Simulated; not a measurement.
**Carrier doping in ZnO**

The reference is ZnO in the wurtzite structure (space group P6_3mc, No. 186; a = 3.280 Å, c = 5.294 Å).

Carriers are added at fixed cell with a uniform background, and the atoms are free to relax. All runs are without spin polarisation, so magnetism from holes in the O 2p bands, possible at high hole density, is not tested; the Fermi–Dirac width is that of 300 K.

Method: plane-wave PAW DFT at the PBE level (unnamed code 420 eV), without spin-orbit coupling, earlier PAW set.

Notes on the quantities. Fermi level from band edge: Fermi level relative to the doped band's edge (positive inside the band; to 0.05 eV).

```json
[
 {"change": "undoped", "gap between the host's bands": "0.74 eV", "Fermi level from band edge": "–"},
 {"change": "electrons 1.0×10^21 cm⁻³", "gap between the host's bands": "0.71 eV", "Fermi level from band edge": "+1.15 eV"},
 {"change": "electrons 5.0×10^21 cm⁻³", "gap between the host's bands": "0.61 eV", "Fermi level from band edge": "+2.40 eV"},
 {"change": "electrons 7.0×10^21 cm⁻³", "gap between the host's bands": "0.56 eV", "Fermi level from band edge": "+2.70 eV"},
 {"change": "electrons 1.0×10^22 cm⁻³", "gap between the host's bands": "0.49 eV", "Fermi level from band edge": "+3.15 eV"},
 {"change": "holes 1.0×10^21 cm⁻³", "gap between the host's bands": "0.78 eV", "Fermi level from band edge": "+0.10 eV"},
 {"change": "holes 5.0×10^21 cm⁻³", "gap between the host's bands": "0.95 eV", "Fermi level from band edge": "+0.25 eV"},
 {"change": "holes 7.0×10^21 cm⁻³", "gap between the host's bands": "1.03 eV", "Fermi level from band edge": "+0.30 eV"},
 {"change": "holes 1.0×10^22 cm⁻³", "gap between the host's bands": "1.15 eV", "Fermi level from band edge": "+0.40 eV"}
]
```

Charged cell with a jellium background: band edges are those of the host's band count, energies are not comparable with the neutral cell, and many-body gap narrowing is missing. No phonon test of stability was made.
